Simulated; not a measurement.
Cell of (MgO)8/(ZnO)8 rock salt (001) superlattice on MgO (ZnO held in this type, which need not be the stable form), relaxed at this level with a, b, angles of the cell held:

```xyz
32
Lattice="3.0078 0.0000 0.0000 0.0000 3.0078 0.0000 0.0000 0.0000 34.7328" Properties=species:S:1:pos:R:3 pbc="T T T"
Mg     0.0000     0.0000     0.0149
O      1.5039     1.5039     0.0405
Mg     1.5039     1.5039     2.1630
O      0.0000     0.0000     2.1586
Mg     0.0000     0.0000     4.2872
O      1.5039     1.5039     4.2880
Mg     1.5039     1.5039     6.4147
O      0.0000     0.0000     6.4146
Mg     0.0000     0.0000     8.5416
O      1.5039     1.5039     8.5417
Mg     1.5039     1.5039    10.6691
O      0.0000     0.0000    10.6683
Mg     0.0000     0.0000    12.7933
O      1.5039     1.5039    12.7977
Mg     1.5039     1.5039    14.9414
O      0.0000     0.0000    14.9158
Zn     0.0000     0.0000    17.1016
O      1.5039     1.5039    17.0858
Zn     1.5039     1.5039    19.3005
O      0.0000     0.0000    19.3032
Zn     0.0000     0.0000    21.5201
O      1.5039     1.5039    21.5190
Zn     1.5039     1.5039    23.7361
O      0.0000     0.0000    23.7363
Zn     0.0000     0.0000    25.9531
O      1.5039     1.5039    25.9528
Zn     1.5039     1.5039    28.1690
O      0.0000     0.0000    28.1701
Zn     0.0000     0.0000    30.3886
O      1.5039     1.5039    30.3859
Zn     1.5039     1.5039    32.5875
O      0.0000     0.0000    32.6033
```

Computed with PBE (plane waves to 420 eV, PAW). Scalar-relativistic, without spin–orbit coupling. Its k-point mesh 8×8×1, Fermi–Dirac width 0.01 eV.

Task: Give the plane-averaged electrostatic potential energy of an electron along the normal (the smooth PAW potential), about its mean over the cell.

Result: 
```
z (Å) | V (eV)
    0.000 |  -9.98
    0.434 | ############# -2.42
    0.724 | ######################### 4.89
    1.158 | ############################# 6.89
    1.592 | ##################### 2.21
    1.881 | ####### -5.95
    2.316 | ## -8.67
    2.750 | ###################### 2.67
    3.039 | ############################ 6.42
    3.473 | ########################### 6.08
    3.907 | ############ -3.24
    4.342 |  -9.82
    4.631 | ########## -4.27
    5.065 | ########################### 5.82
    5.499 | ############################ 6.57
    5.789 | ####################### 3.54
    6.223 | ### -8.00
    6.657 | ##### -6.90
    6.947 | ################### 1.17
    7.381 | ############################# 6.73
    7.815 | ########################## 5.28
    8.104 | ############## -1.56
    8.538 |  -9.98
    8.973 | ############## -1.75
    9.262 | ########################## 5.20
    9.696 | ############################# 6.74
   10.130 | ################### 1.35
   10.565 | # -9.38
   10.854 | ### -8.13
   11.288 | ####################### 3.39
   11.722 | ############################# 6.85
   12.012 | ########################### 5.86
   12.446 | ########## -4.10
   12.880 | # -9.55
   13.170 | ########### -3.36
   13.604 | ############################ 6.12
   14.038 | ############################ 6.56
   14.327 | ###################### 2.99
   14.761 | ### -8.44
   15.196 | ###### -6.45
   15.485 | #################### 1.77
   15.919 | ############################# 6.96
   16.353 | ######################### 4.75
   16.643 | ############## -1.91
   17.077 | ### -8.44
   17.511 | ############# -2.67
   17.945 | ############################ 6.28
   18.235 | ############################## 7.52
   18.669 | ###################### 2.67
   19.103 | ##### -6.99
   19.392 | ### -8.16
   19.827 | ################# 0.00
   20.261 | ############################# 7.24
   20.550 | ############################## 7.29
   20.984 | ################## 0.27
   21.419 | ### -8.08
   21.708 | ##### -7.13
   22.142 | ##################### 2.46
   22.576 | ############################## 7.56
   22.866 | ############################ 6.56
   23.300 | ############# -2.24
   23.734 | ### -8.46
   24.024 | ######## -5.48
   24.458 | ######################### 4.54
   24.892 | ############################## 7.57
   25.326 | ##################### 2.57
   25.615 | ######### -4.47
   26.050 | ### -8.11
   26.484 | ################# 0.15
   26.773 | ########################### 6.01
   27.207 | ############################# 7.24
   27.642 | ################# 0.08
   27.931 | ###### -6.36
   28.365 | ##### -7.03
   28.799 | ###################### 2.64
   29.089 | ############################# 6.99
   29.523 | ############################ 6.52
   29.957 | ############# -2.38
   30.246 | #### -7.72
   30.681 | ######## -5.37
   31.115 | ######################### 4.60
   31.549 | ############################## 7.48
   31.838 | ########################## 5.05
   32.273 | ######### -4.75
   32.707 | ### -8.00
   32.996 | ############ -3.10
   33.430 | ########################### 6.01
   33.864 | ############################ 6.59
   34.154 | ###################### 3.05
   34.588 | ### -8.48
```
